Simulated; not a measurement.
Consider KI in the rock salt structure (space group Fm-3m, No. 225; a = 7.1813 Å). Axes: x, y, z lie along the cube axes.

Calculations: plane-wave PAW DFT at the PBE level (unnamed code 420 eV), no spin-orbit coupling.

Base values:

Shortest interatomic distance: 6.785 bohr
Band gap: 3.86 eV

Modification: a free-standing slab of 7 layers (14 atoms, 2 a layer) is cut normal to the z axis, with 15 Å of vacuum and the in-plane cell held at bulk.

Task: Estimate the effect on the shortest interatomic distance, gap character, change of the spacing d12 from its bulk value of 3.591 Å and band gap.

Result: The shortest interatomic distance falls by 0.115 bohr to 6.670 bohr; the gap character is direct at Γ; the change of the spacing d12 from its bulk value of 3.591 Å is -0.6 %; the band gap goes up by 0.03 eV to 3.89 eV.

Spin-orbit coupling, missing from the scalar runs, can matter with I. No phonon test of stability was made. k-point labels follow each cell's own Brillouin zone.
